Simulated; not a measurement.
Here is the system:

```
CELL_PARAMETERS angstrom
     -0.02615     2.66813     2.72686
      2.66813    -0.02615     2.72686
      2.64198     2.64198     0.00000
ATOMIC_POSITIONS crystal
  Zn 0.99823 0.99823 0.00177
  S  0.25177 0.25177 0.24823
```

Computed with r2SCAN with spin-orbit coupling, rigid bands (plane waves, PAW). Condition of this run: uniaxial stress along [110] of 2 GPa (compression positive) (the target of the relaxation). Cell: cell and atoms relaxed with r2SCAN, then loaded as said.

Problem. Predict the electron conductivity mass (n e² τ/σ) at 300 K, by direction if it differs.

Solution. 0.21 mₑ along each cubic axis (x, y, z); slightly heavier along [110] and slightly lighter along [1-10], as σxy is small and negative.

Problem. Predict the hole conductivity mass (n e² τ/σ) at 300 K, by direction if it differs.

Solution. 0.52 (x), 0.52 (y), 0.82 (z) mₑ, from the diagonal of σ along the cubic axes. These aren't the principal axes in the plane: σxy is positive and nearly as large as σxx, so holes are much lighter along the stress axis [110] and much heavier along [1-10].

Problem. And the band gap?

Solution. 2.64 eV at this level; semilocal functionals usually fall short of the measured gap.

Rigid bands, one relaxation time for all states, no polarons.
